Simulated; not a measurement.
Structure of amorphous Ge₁₂Sb₁₂Te₃₀ (periodic cell):

```xyz
54
Lattice="11.7774 0.0000 0.0000 0.0000 11.7774 0.0000 0.0000 0.0000 11.7774" Properties=species:S:1:pos:R:3 pbc="T T T"
Ge     4.8514     7.5698     4.3367
Ge     9.5119     8.6242    11.3443
Ge     6.3953     4.7322     1.8902
Ge    10.9140     0.3777     1.4268
Ge     6.3367     6.6152     8.9629
Ge     1.7233     7.9549     7.2188
Ge     4.9644     3.6192     7.6659
Ge    11.3353     4.9538    11.6710
Ge     7.1151     8.9897     5.8697
Ge     1.1197     3.5302     6.7894
Ge     2.3754     1.7116     0.2286
Ge     9.7261     4.9324     3.6392
Sb     3.4558     1.0329     3.9040
Sb     6.6776     8.2970     0.4495
Sb     7.5045     2.1721    10.4978
Sb     4.2657    10.1491     6.9912
Sb     9.7413     6.9601     8.0470
Sb     6.8938     0.0339     2.5333
Sb    11.6008    11.3105     6.0903
Sb    10.7014     8.4509     2.0990
Sb     2.9130     3.1977     9.7459
Sb     1.6812    11.2173    10.5054
Sb     3.9210     7.0792     0.0088
Sb     8.6561     2.1692     7.6401
Te     3.7864     5.6049     2.5551
Te     9.0387     3.0086     1.8424
Te     0.2937     5.8576     2.3214
Te    11.5874     8.6690     9.5405
Te     0.2648     6.0362     5.9207
Te     1.5549     5.7950    10.0000
Te    10.7408     3.9260     8.6201
Te     4.0855     6.5495     7.2729
Te     5.2537     4.5971    10.7279
Te     2.5065     9.2721     4.7776
Te     5.4342     1.0914     8.8881
Te    10.0728    11.5419     8.5377
Te    11.1804     2.2677    10.9467
Te     8.2792    11.3734    11.5371
Te     4.8487     1.9056     1.3061
Te    10.8938     2.2869     5.2561
Te     1.1823    10.1488     1.4210
Te     4.2188    10.0184    10.2757
Te     1.0648     2.1411     2.6883
Te     9.8331     8.4531     5.5569
Te     4.8613     9.6268     2.2271
Te     6.4329    11.7235     5.5492
Te     2.3416     0.5875     7.1829
Te     7.4265     9.1269     8.6038
Te     8.9062     5.9373    11.0240
Te     7.7088     7.0506     2.8799
Te     7.2624     5.0638     6.9415
Te     9.5770    11.0196     3.5103
Te     3.9506     3.5897     5.0759
Te     7.0838     3.1677     4.0334
```

Calculation: PBE-D3(BJ), scalar-relativistic without spin-orbit coupling, PAW (unnamed code default set, large-core Te) (plane waves to 420 eV).

It comes from a melt-quench run on a machine-learned potential (CHGNet), relaxed afterwards by DFT. The hot cell started wider than the set density and was brought back towards it in steps. It is the lowest in DFT energy of 4 quenches. It is a model cell: composition and starting density were chosen by hand, and all elements were melted together. The geometry includes D3(BJ) dispersion. A short ab initio anneal came between quench and relaxation. Its density started from a set value of 6.03 and ended at 6.26 g/cm³. Cooling (nominally 20 K/ps over its main leg) ran many orders faster than in experiment, which tends to leave more defects and strain. One small periodic cell is one sample of the glass; other quenches scatter about these values. The volume was free in the relaxation, at fixed shape. On a 2×2×2 Γ-centred mesh force components of up to 0.25 eV/Å stay, since the relaxation ran on one k-point at (1/4, 1/4, 1/4).

Bonds are counted up to Ge-Ge 2.85 Å, Ge-Sb 3.12 Å, Ge-Te 3.04 Å, Sb-Sb 3.28 Å, Sb-Te 3.14 Å, Te-Te 3.31 Å.

Question: Give the coordination numbers, mean bond lengths and angles.

Answer: 
| Item | Value |
|---|---|
| Mean coordination of Ge | 3.58 (6 with 3, 5 with 4, 1 with 5) |
| Mean coordination of Sb | 3.33 (1 with 2, 7 with 3, 3 with 4, 1 with 5) |
| Mean coordination of Te | 2.70 (1 with 1, 11 with 2, 14 with 3, 4 with 4) |
| Mean Ge-Te bond | 2.815 Å (spread 0.084 Å, 38 counted) |
| Mean Sb-Te bond | 2.950 Å (spread 0.077 Å, 31 counted) |
| Mean Te-Te bond | 3.146 Å (spread 0.166 Å, 6 counted) |
| Mean Ge-Sb bond | 2.862 Å (spread 0.090 Å, 5 counted) |
| Bond angle at Ge | mean 103.2°, spread 19.2° |
| Bond angle at Sb | mean 98.9°, spread 20.9° |
| Bond angle at Te | mean 101.9°, spread 25.7° |

Question: List the pairs of like atoms that count as bonded by the rules above.

Answer: Sb14-Sb23 (3.05 Å), Sb15-Sb24 (3.08 Å), Te25-Te53 (3.23 Å), Te26-Te54 (2.94 Å), Te29-Te44 (3.29 Å), Te31-Te37 (2.89 Å), Te40-Te43 (3.23 Å), Te44-Te52 (3.29 Å).
